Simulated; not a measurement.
```xyz
40
Lattice="6.3187 0.0000 0.0000 -3.1594 5.4722 0.0000 0.0000 0.0000 30.0250" Properties=species:S:1:pos:R:3 pbc="T T T"
S      1.5867     0.9040     9.4485
S      0.0000     3.6481     9.4542
S      4.7425     0.9221     9.4485
S      3.1489     3.6461     9.4485
W      0.0126     1.8154    11.0246
W     -1.5935     4.5536    11.0246
W      3.1594     1.8241    11.0179
W      1.5809     4.5754    11.0246
S      1.6080     0.8926    12.6477
S      0.0000     3.6481    12.5847
S      4.7417     0.9463    12.6477
S      3.1283     3.6333    12.6477
Co     0.4819     1.2910    14.8214
Co     0.0000     3.6481    14.7532
Co     2.6762     0.5199    14.8028
Co     2.2715     2.8946    14.8028
Co     1.8003     5.2440    14.8214
Co     4.5304     2.0577    14.8028
Co    -2.2822     4.4093    14.8214
Co     1.3538     0.2562    16.7958
Co     0.9032     2.6122    16.7825
Co     0.4456     4.9483    16.7825
Co     3.1594     1.8241    16.7864
Co     2.7043     4.1717    16.7958
Co     5.4200     1.0443    16.7958
Co    -1.3488     3.3839    16.7825
Co     0.4513     1.3029    18.8730
Co     0.0000     3.6481    18.8757
Co     2.7080     0.5212    18.8689
Co     2.2567     2.8664    18.8689
Co     1.8053     5.2116    18.8730
Co     4.5134     2.0846    18.8689
Co    -2.2567     4.4299    18.8730
Co     1.3540     0.2606    20.8701
Co     0.9027     2.6058    20.8682
Co     0.4513     4.9510    20.8682
Co     3.1594     1.8241    20.8671
Co     2.7080     4.1693    20.8701
Co     5.4160     1.0423    20.8701
Co    -1.3540     3.3875    20.8682
```
Starting moments (μB, in the order of the record's atoms S S S S W W W W S S S S Co Co Co Co Co Co Co Co Co Co Co Co Co Co Co Co Co Co Co Co Co Co Co Co Co Co Co Co): 0.0 0.0 0.0 0.0 0.0 0.0 0.0 0.0 0.0 0.0 0.0 0.0 1.7 1.7 1.7 1.7 1.7 1.7 1.7 1.7 1.7 1.7 1.7 1.7 1.7 1.7 1.7 1.7 1.7 1.7 1.7 1.7 1.7 1.7 1.7 1.7 1.7 1.7 1.7 1.7.

Calculation: PBE+D3(BJ) (plane waves to 420 eV, PAW). No spin–orbit coupling; with elements this heavy it can move edges by tenths of an eV. Its k-point mesh 6×6×1, Fermi–Dirac width 0.05 eV. A dipole correction is on.

Problem. Name the layers and their stacking, and give its binding and band alignment.

Solution. Co-slab (√7×√7) on WS2 (2×2), the two lattices turned by 19.1° against each other, started with no lateral shift (WS2 trigonal-prismatic (1H); layers strained to one cell; started ferromagnetic); the local minimum reached from a spacing of 2.1 Å, and another start can end elsewhere.
```
Quantity                                                                                                                                                                   Value
----------------------------------------------------------------------------------  --------------------------------------------------------------------------------------------
step of the vacuum level across the stack (top less bottom)                                                                                                             +0.59 eV
in-plane strain of Co-slab against the same thin slab relaxed alone                                                                                                       -2.3 %
interaction energy of the frozen layers                                                                                                                             -92.9 meV/Å²
interaction energy without the D3 term at this geometry                                                                                                             -16.4 meV/Å²
work functions of the lower and upper faces                                                                                                                     4.56 and 5.15 eV
estimate of the barrier from a rigid shift of the sheet's edges                     withheld, since binding this strong or this close can mix the sheet's bands with the metal's
work function of the free Co-slab face                                                                                                                                   5.11 eV
electron barrier by the Schottky–Mott rule, from the layers frozen as in the stack                                                                                       1.36 eV
```
